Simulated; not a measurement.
**Input and output of a self-consistent single point for CaMg6Sn (Amm2, 8 atoms in the cell) (unnamed code)**

Computed with PBEsol, PAW files made with PBE (plane waves; the unnamed code).

Input:

Unnamed-code input:
```yaml
crystal:
  lattice:
    - [5.20736000, 0.00000000, 0.00000000]
    - [0.00000000, 3.20324000, 5.92079000]
    - [0.00000000, -3.20324000, 5.92079000]
  atoms:
    - { symbol: Ca, position: [0.50000000, 0.16945000, 0.16945000] }
    - { symbol: Mg, position: [0.50000000, 0.66644000, 0.16834000] }
    - { symbol: Mg, position: [0.50000000, 0.16834000, 0.66644000] }
    - { symbol: Mg, position: [0.00000000, 0.82625000, 0.33145000] }
    - { symbol: Mg, position: [0.00000000, 0.33145000, 0.82625000] }
    - { symbol: Mg, position: [0.00000000, 0.33739000, 0.33739000] }
    - { symbol: Mg, position: [0.00000000, 0.83538000, 0.83538000] }
    - { symbol: Sn, position: [0.50000000, 0.66529000, 0.66529000] }
kpoints:
  mp_grid:
    grid: [4, 3, 3]
hamiltonian:
  xc: pbesol
  pseudopotentials:
    paw: { folder: ./paw }
    kind: paw
scf:
  occupations:
    method: fermi_dirac
    width: 0.1 eV
output:
  forces: true
  eigenvalues: true
  stress: true
```

Log, with long lists cut:

```
WARN basis.ecutwfc = 420 eV, the default
WARN dft: RAYON_NUM_THREADS=1 ignored (pool sized by the plan → 1); use --threads N
Pseudopotentials: kind: paw
Pseudopotential: Ca, paw, valence charge 10
Pseudopotential: Mg, paw, valence charge 10
Pseudopotential: Sn, paw, valence charge 14
Crystal: 8 atoms, lattice volume = 197.523 Å³
Basis set: ecut = 420 eV, 3853 PW (Γ), exchange–correlation on 72×90×90 points (8 copies of the dense FFT grid, shifted against one another)
Bands: 51, of which v1, the nominal top of the filled ones, is band 42 counted from 1 (41 counted from 0)
Symmetry: 4 space group operations
Space group: Amm2 (ITA 38), of the structure as read, at distance tolerance 5.8e-5 Å
k-points: 12 of 36 (time reversal used)
PAW frozen core: Ca, regenerated for the run's functional, and the local potential with it
PAW frozen core: Mg, regenerated for the run's functional, and the local potential with it
PAW frozen core: Sn, regenerated for the run's functional, and the local potential with it
Initial density: superposition of atomic densities (chi_scale 0.1, normalization cell, long waves kept (reshape's long-wave potential 0.01 eV rms))
Initial wavefunctions: pseudopotential atomic-orbital guess
Eigensolver: davidson
Functional: x = pbesol(κ = 0.804, μ = 0.12345679012345678), c = pbesol(β = 0.046)
SCF iter   1: F=—  HF=-19219.151531 eV  |F-HF|=—  |Δ(HF+E_count)|=         —  Δρ=3.81e-2  dr2=1.11e1  ethr=3.10e-3  ⟨swp⟩=12.4  Hψ=3365  notcnv=0
all-band conjugate gradients solve this SCF's bands
preconditioner: auto → Kerker (q_TF=auto, 2.366 Å⁻¹)
SCF iter   2: F=—  HF=-19217.346230 eV  |F-HF|=—  |Δ(HF+E_count)|=    1.81e0  Δρ=1.66e-2  dr2=2.14e0  ethr=3.10e-3  ⟨swp⟩=4.0  Hψ=1118  notcnv=0
SCF iter   3: F=—  HF=-19216.910126 eV  |F-HF|=—  |Δ(HF+E_count)|=   4.36e-1  Δρ=6.59e-3  dr2=3.36e-1  ethr=2.55e-3  ⟨swp⟩=3.7  Hψ=969  notcnv=0
SCF iter   4: F=—  HF=-19216.825794 eV  |F-HF|=—  |Δ(HF+E_count)|=   8.43e-2  Δρ=1.40e-3  dr2=8.28e-3  ethr=4.00e-4  ⟨swp⟩=3.2  Hψ=922  notcnv=0
SCF iter   5: F=—  HF=-19216.823956 eV  |F-HF|=—  |Δ(HF+E_count)|=   1.84e-3  Δρ=6.15e-4  dr2=1.75e-3  ethr=9.86e-6  ⟨swp⟩=2.0  Hψ=788  notcnv=0
SCF iter   6: F=—  HF=-19216.823355 eV  |F-HF|=—  |Δ(HF+E_count)|=   6.01e-4  Δρ=1.01e-4  dr2=2.50e-5  ethr=2.08e-6  ⟨swp⟩=2.0  Hψ=787  notcnv=0
SCF iter   7: F=—  HF=-19216.823336 eV  |F-HF|=—  |Δ(HF+E_count)|=   1.93e-5  Δρ=2.91e-5  dr2=3.09e-6  ethr=2.98e-8  ⟨swp⟩=2.0  Hψ=850  notcnv=0
SCF iter   8: F=—  HF=-19216.823335 eV  |F-HF|=—  |Δ(HF+E_count)|=   6.65e-7  Δρ=7.92e-6  dr2=1.97e-7  ethr=3.68e-9  ⟨swp⟩=2.4  Hψ=875  notcnv=0
SCF iter   9: F=-19216.823335 eV  HF=-19216.823335 eV  |F-HF|=9.42e-9  |Δ(HF+E_count)|=   6.11e-8  Δρ=2.08e-6  dr2=8.34e-9  ethr=1.19e-10  ⟨swp⟩=9.1  Hψ=2656  notcnv=0
SCF 1 converged in 9 iterations: F = -19216.823335 eV  dr2 = 8.34e-9
SCF converged after 9 iterations
Free energy (F): -19216.823335 eV
Harris-Foulkes:  -19216.823335 eV  (|F-HF|=9.42e-9)
Internal energy: -19216.722625 eV  (E = F + TS)
E sigma→0 (E₀):  -19216.772980 eV
Entropy (-TS):   -0.100710 eV (-12.589 meV/atom)
Fermi energy:    6.378665 eV
--- Per-component energies (eV) ---
  E_band       = -2381.837248
  E_kinetic    = 837.496328
  E_local      = -12151.837418  (includes V_loc(G=0)·N_el)
  E_nonlocal   = 1414.613565
  E_hartree    = 4305.412438
  E_xc         = -404.954233
  E_vxc        = -437.542334  (∫ρ·V_xc dr)
  E_paw        = -6881.244692  (= ΣΔE_a)
  E_vpaw       = -655.387512  (= ΣTr[D̂ρ^β])
  E_aug_tail   = -0.000598  (compensation charges beyond the density's cutoff)
  E_ewald      = -6336.964821
  E_core_change = 0.756808  (= ΣΔE_core)
  E_smearing   = -0.100710  (= −TS)
  E_closure    = -0.000000  (closes the sum)
  Σ components = -19216.823335   (vs F -19216.823335, Δ=0.00e0)
--- Forces (eV/Å), atoms counted from 1 ---
  atom   1  Ca    -0.00000000     0.00000000     0.05667767
  atom   2  Mg     0.00000000    -0.00389954     0.04852747
  atom   3  Mg     0.00000000     0.00389954     0.04852747
  atom   4  Mg     0.00000000    -0.10934366     0.01080798
  atom   5  Mg     0.00000000     0.10934366     0.01080798
  atom   6  Mg     0.00000000    -0.00000000     0.03122503
  atom   7  Mg     0.00000000    -0.00000000    -0.15690717
  atom   8  Sn     0.00000000    -0.00000000    -0.04965968
  max |Σ_I F_I| component: 6.76e-6 eV/Å
--- Stress (GPa, compression-positive) ---
       -0.951082       0.000000       0.000000
        0.000000      -1.163843      -0.000000
        0.000000      -0.000000      -0.926790
  P = ⅓ Tr σ = -1.0139 GPa (-10.139 kbar)
  The stress holds the Pulay correction. Without it, at fixed plane waves, as pw.x and ABINIT print it: P = -1.0189 GPa
--- Band table (eV; the first three rows and the last of 12) ---
  k-point 0: bands = ["-69.5757", "-69.3793", "-69.3784", "-69.2013", "-69.1834", "-69.1825", "-36.5173", "-36.5171", "-36.5162", "-36.3286", "-36.3271", "-36.3253", "-36.3199", "-36.3184", "-36.3091", "-36.1462", "-36.1442", "-36.1442", "-36.1369", [...]
  k-point 1: bands = ["-69.5757", "-69.3791", "-69.3786", "-69.2013", "-69.1832", "-69.1827", "-36.5173", "-36.5170", "-36.5162", "-36.3283", "-36.3275", "-36.3213", "-36.3195", "-36.3188", "-36.3131", "-36.1462", "-36.1444", "-36.1442", "-36.1351", [...]
  k-point 2: bands = ["-69.5757", "-69.3793", "-69.3784", "-69.2013", "-69.1834", "-69.1825", "-36.5172", "-36.5171", "-36.5162", "-36.3286", "-36.3271", "-36.3253", "-36.3199", "-36.3184", "-36.3091", "-36.1463", "-36.1442", "-36.1442", "-36.1369", [...]
  k-point 11: bands = ["-69.5757", "-69.3791", "-69.3786", "-69.2013", "-69.1832", "-69.1827", "-36.5172", "-36.5170", "-36.5162", "-36.3283", "-36.3275", "-36.3213", "-36.3196", "-36.3188", "-36.3130", "-36.1465", "-36.1455", "-36.1426", [...]
```

The run converged in 9 iterations.

The starting cell comes from a database of computed structures (which also holds hypothetical and non-ambient phases and stackings), without a prior relaxation at this level. The unnamed code's pressure includes its estimate of the finite-basis (Pulay) stress.
